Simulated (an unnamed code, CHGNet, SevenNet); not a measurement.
# GaSe (P-6m2, No. 187): properties by level of theory

```tsv
level (code)	lattice constant a (Å)	lattice parameter c (Å)
CHGNet-r²SCAN	(withheld)	15.978
SevenNet-0	(withheld)	17.393
PBE (unnamed code)	3.815	18.146
r²SCAN (unnamed code)	(withheld)	(withheld)
r²SCAN+rVV10 (unnamed code)	3.755	16.064
```

Task: Some entries are withheld; supply them.

Result: 
- CHGNet-r²SCAN, lattice constant a (Å): 3.779
- SevenNet-0, lattice constant a (Å): 3.821
- r²SCAN (unnamed code), lattice constant a (Å): 3.772
- r²SCAN (unnamed code), lattice parameter c (Å): 16.670

Caveats: for a layered or molecular solid the relaxed cell lies over 5 % above the published volume, where the minimum can be shallow (PBE, r²SCAN, SevenNet-0); the cell comes from a level without a dispersion term, which matters for the spacing of layers, chains or molecules (PBE, r²SCAN); the CHGNet-r²SCAN cell has the same stacking as the r²SCAN one and differs mainly in the spacing between layers. The unnamed code's density-functional and Hartree–Fock values are scalar-relativistic unless marked +SOC, with PAW data made under PBE.

The computed numbers hold no vibrational or temperature effects.
